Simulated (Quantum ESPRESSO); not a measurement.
# Quantum ESPRESSO run on CdTe (R3m, 2 atoms in the cell): self-consistent single point

Method of the run: PBE, SSSP 1.1.2 efficiency (PBE) pseudopotentials (plane waves; Quantum ESPRESSO).

The input file:

```fortran
&CONTROL
   calculation = 'scf',
   prefix = 'scf',
   outdir = './out',
   pseudo_dir = './',
   verbosity = 'high',
   tprnfor = .true.,
   tstress = .true.,
/
&SYSTEM
   ibrav = 5,
   celldm(1) = 8.684799729,
   celldm(4) = 0.50000000000,
   nat = 2,
   ntyp = 2,
   ecutwfc = 45,
   ecutrho = 360,
   occupations = 'smearing',
   smearing = 'fd',
   degauss = 0.0036749,
/
&ELECTRONS
   conv_thr = 1.0d-9,
   mixing_beta = 0.3,
/
ATOMIC_SPECIES
Cd   112.4140  Cd.pbe-dn-rrkjus_psl.0.3.1.UPF
Te   127.6000  Te_pbe_v1.uspp.F.UPF
ATOMIC_POSITIONS {bohr}
Cd    0.000000000    0.000000000    0.094496122
Te    0.000000000    0.000000000    5.318331964
K_POINTS {automatic}
3 3 3  0 0 0
```

Output (repeated stretches shortened):

```
     file Cd.pbe-dn-rrkjus_psl.0.3.1.UPF: wavefunction(s)  4D renormalized
     G-vector sticks info
     --------------------
     sticks:   dense  smooth     PW     G-vecs:    dense   smooth      PW
     Sum        1879     931    271                53377    18883    2975

     bravais-lattice index     =            5
     lattice parameter (alat)  =       8.6848  a.u.
     unit-cell volume          =     463.1956 (a.u.)^3
     number of atoms/cell      =            2
     number of atomic types    =            2
     number of electrons       =        18.00
     number of Kohn-Sham states=           13
     kinetic-energy cutoff     =      45.0000  Ry
     charge density cutoff     =     360.0000  Ry
     scf convergence threshold =      1.0E-09
     mixing beta               =       0.3000
     number of iterations used =            8  plain     mixing
     Exchange-correlation= SLA  PW   PBE  PBE
                           (   1   4   3   4   0   0   0)

     crystal axes: (cart. coord. in units of alat)
               a(1) = (   0.500000  -0.288675   0.816497 )
               a(2) = (   0.000000   0.577350   0.816497 )
               a(3) = (  -0.500000  -0.288675   0.816497 )

     reciprocal axes: (cart. coord. in units 2 pi/alat)
               b(1) = (  1.000000 -0.577350  0.408248 )
               b(2) = (  0.000000  1.154701  0.408248 )
               b(3) = ( -1.000000 -0.577350  0.408248 )

     ./Cd.pbe-dn-rrkjus_psl.0.3.1.UPF
     Pseudo is Ultrasoft + core correction, Zval = 12.0
     Using radial grid of 1239 points,  6 beta functions with:
     Q(r) pseudized with 0 coefficients

     ./Te_pbe_v1.uspp.F.UPF
     Pseudo is Ultrasoft + core correction, Zval =  6.0
     Using radial grid of  891 points,  5 beta functions with:
     Q(r) pseudized with  6 coefficients,  rinner =    1.800   1.800   1.800
                                                       1.800   1.800

     atomic species   valence    mass     pseudopotential
     Cd               12.00   112.41400     Cd( 1.00)
     Te                6.00   127.60000     Te( 1.00)

      6 Sym. Ops. (no inversion) found

     point group C_3v (3m)
     there are  3 classes
   Cartesian axes

     site n.     atom                  positions (alat units)
         1        Cd     tau(   1) = (   0.0000000   0.0000000   0.0108806  )
         2        Te     tau(   2) = (   0.0000000   0.0000000   0.6123724  )

   Crystallographic axes

     site n.     atom                  positions (cryst. coord.)
         1        Cd     tau(   1) = (  0.0044420  0.0044420  0.0044420  )
         2        Te     tau(   2) = (  0.2500000  0.2500000  0.2500000  )

     number of k points=     6  Fermi-Dirac smearing, width (Ry)=  0.0037
                       cart. coord. in units 2pi/alat
        k(    1) = (   0.0000000   0.0000000   0.0000000), wk =   0.0740741
        k(    2) = (  -0.3333333  -0.1924501   0.1360828), wk =   0.4444444
        k(    3) = (  -0.3333333   0.1924501   0.2721655), wk =   0.4444444
        k(    4) = (   0.3333333   0.5773503   0.0000000), wk =   0.4444444
        k(    5) = (   0.0000000   0.0000000   0.4082483), wk =   0.1481481
        k(    6) = (   0.6666667   0.3849002   0.1360828), wk =   0.4444444

     Dense  grid:    53377 G-vectors     FFT dimensions: (  54,  54,  54)

     Smooth grid:    18883 G-vectors     FFT dimensions: (  40,  40,  40)

     Initial potential from superposition of free atoms

     starting charge      17.9949, renormalised to      18.0000

     Self-consistent Calculation

     iteration #  1     ecut=    45.00 Ry     beta= 0.30
     Davidson diagonalization with overlap

---- Real-time Memory Report at c_bands before calling an iterative solver
           216 MiB given to the printing process from OS
            41 MiB allocation reported by mallinfo(arena+hblkhd)
------------------
     ethr =  1.00E-02,  avg # of iterations =  3.8

     Threshold (ethr) on eigenvalues was too large:
     Diagonalizing with lowered threshold

     Davidson diagonalization with overlap

---- Real-time Memory Report at c_bands before calling an iterative solver
           223 MiB given to the printing process from OS
            53 MiB allocation reported by mallinfo(arena+hblkhd)
------------------
     ethr =  2.94E-04,  avg # of iterations =  2.3

     total energy              =    -148.78377449 Ry
     estimated scf accuracy    <       0.05246961 Ry

     iteration #  2     ecut=    45.00 Ry     beta= 0.30
     Davidson diagonalization with overlap

---- Real-time Memory Report at c_bands before calling an iterative solver
           232 MiB given to the printing process from OS
            62 MiB allocation reported by mallinfo(arena+hblkhd)
------------------
     ethr =  2.91E-04,  avg # of iterations =  2.0

     total energy              =    -148.78602044 Ry
     estimated scf accuracy    <       0.01094335 Ry

     iteration #  3     ecut=    45.00 Ry     beta= 0.30
     Davidson diagonalization with overlap

---- Real-time Memory Report at c_bands before calling an iterative solver
           232 MiB given to the printing process from OS
            63 MiB allocation reported by mallinfo(arena+hblkhd)
------------------
     ethr =  6.08E-05,  avg # of iterations =  4.2

     total energy              =    -148.78757985 Ry
     estimated scf accuracy    <       0.00182540 Ry

   [... 7 blocks of this kind left out ...]

     iteration # 11     ecut=    45.00 Ry     beta= 0.30
     Davidson diagonalization with overlap

---- Real-time Memory Report at c_bands before calling an iterative solver
           236 MiB given to the printing process from OS
            67 MiB allocation reported by mallinfo(arena+hblkhd)
------------------
     ethr =  8.03E-11,  avg # of iterations =  2.0

     total energy              =    -148.78785447 Ry
     estimated scf accuracy    <          4.1E-09 Ry

     iteration # 12     ecut=    45.00 Ry     beta= 0.30
     Davidson diagonalization with overlap

---- Real-time Memory Report at c_bands before calling an iterative solver
           236 MiB given to the printing process from OS
            67 MiB allocation reported by mallinfo(arena+hblkhd)
------------------
     ethr =  2.30E-11,  avg # of iterations =  2.0

     End of self-consistent calculation

          k = 0.0000 0.0000 0.0000 (  2397 PWs)   bands (ev):

    -6.1374  -3.2825  -3.2483  -3.2483  -3.0074  -3.0074   4.9397   5.0164
     5.0164   5.6985   9.4761   9.4761   9.5412

     occupation numbers
     1.0000   1.0000   1.0000   1.0000   1.0000   1.0000   0.9998   0.9993
     0.9993   0.0016   0.0000   0.0000   0.0000

          k =-0.3333-0.1925 0.1361 (  2370 PWs)   bands (ev):

    -5.8406  -3.2264  -3.2064  -3.0037  -2.9981  -2.8915   1.4332   4.3279
     4.4387   6.8248  10.0279  10.2187  11.2094

     occupation numbers
     1.0000   1.0000   1.0000   1.0000   1.0000   1.0000   1.0000   1.0000
     1.0000   0.0000   0.0000   0.0000   0.0000

   [... 4 blocks of this kind left out ...]

     the Fermi energy is     5.3774 ev

!    total energy              =    -148.78785450 Ry
     estimated scf accuracy    <          3.4E-11 Ry
     smearing contrib. (-TS)   =      -0.00000697 Ry
     internal energy E=F+TS    =    -148.78784753 Ry

     The total energy is F=E-TS. E is the sum of the following terms:
     one-electron contribution =     -56.54801619 Ry
     hartree contribution      =      41.73139382 Ry
     xc contribution           =     -57.38221215 Ry
     ewald contribution        =     -76.58901301 Ry

     convergence has been achieved in  12 iterations

     Forces acting on atoms (cartesian axes, Ry/au):

     atom    1 type  1   force =    -0.00000000   -0.00000000   -0.01017141
     atom    2 type  2   force =     0.00000000    0.00000000    0.01017141

     Total force =     0.014385     Total SCF correction =     0.000007

          total   stress  (Ry/bohr**3)                   (kbar)     P=       26.64
   0.00014958   0.00000000   0.00000000           22.00        0.00        0.00
   0.00000000   0.00014958   0.00000000            0.00       22.00        0.00
   0.00000000   0.00000000   0.00024417            0.00        0.00       35.92

   JOB DONE.
```

The run converged in 12 iterations.

The starting cell has typed, rounded lattice constants, without a prior relaxation at this level. Its lattice was rescaled by up to half a per cent. One atom was moved a little off its site on purpose.
